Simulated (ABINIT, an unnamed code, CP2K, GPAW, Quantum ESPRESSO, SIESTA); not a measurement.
**Code comparison for Pb (Fm-3m, 1 atom in the cell)**

Self-consistent single point.

```
Pb
1.0
    0.00000     2.52319     2.52319
    2.52319     0.00000     2.52319
    2.52319     2.52319     0.00000
Pb
1
Direct
  0.00000   0.00000   0.00000
```

All programs got the same cell, k-point mesh and kind of occupations (in the unnamed code's words: kpoints.mp_grid.grid = 11 11 11; scf.occupations.method = fermi_dirac; scf.occupations.width = 0.05 eV); potentials, basis and cutoffs are each program's usual ones.

| code | model | pressure (GPa) | k-points | cutoff |
|---|---|---|---|---|
| CP2K | PBE, GPW, DZVP-MOLOPT-SR-GTH basis, GTH-PBE potentials (GTH_POTENTIALS) | -0.19 | 666 | grid 400 Ry |
| GPAW | PBE, GPAW PAW datasets PBE (gpaw-data 1.0.1) | -0.61 | 56 | 550 eV |
| Quantum ESPRESSO | PBE, PSlibrary PAW (PBE) pseudopotentials | -1.49 | 56 | 55 Ry |
| SIESTA | GGA PBE, numerical atomic orbitals DZP, PseudoDojo PBE standard norm-conserving potentials (rewritten from UPF to PSML) | 0.24 | 666 | grid 350 Ry |
| ABINIT | PBE, norm-conserving pseudopotentials (PseudoDojo nc-sr-05 PBE standard) | -0.45 | 56 | 31 Ha |
| unnamed code | PBE, default PAW files | -0.36 | 56 | 420 eV |

The spread over the programs that give each value: pressure within 1.73 GPa.

The starting cell comes from a database of computed structures (which also holds hypothetical and non-ambient phases and stackings), without a prior relaxation at this level. Its lattice was rescaled by a random factor within 2.5 % of one. On the unnamed code's run: Spin-orbit coupling is off.

**Question.** Why do the programs differ, and what cannot be compared?

**Answer.** Differences of this kind can come from the potentials, where these differ, and from what each basis and cutoff leave unconverged. The valence holds different numbers of electrons (CP2K 4, GPAW 14, Quantum ESPRESSO 14, SIESTA 14, ABINIT 14, the unnamed code 14). The zero of total energies and Fermi levels follows the potentials and each program's conventions, so they are not compared here. CP2K and SIESTA use small atom-centred bases, whose incompleteness enters pressures, forces and empty levels differently from a plane-wave cutoff. The unnamed code's pressure is given at a fixed set of plane waves, as the other plane-wave codes print theirs. The programs reduce the same mesh by symmetry to different extents, which changes the work and not the result.

Left out of this page: Elk and FLEUR (not drawn, or without a comparable value).

Keys are those of the unnamed code.
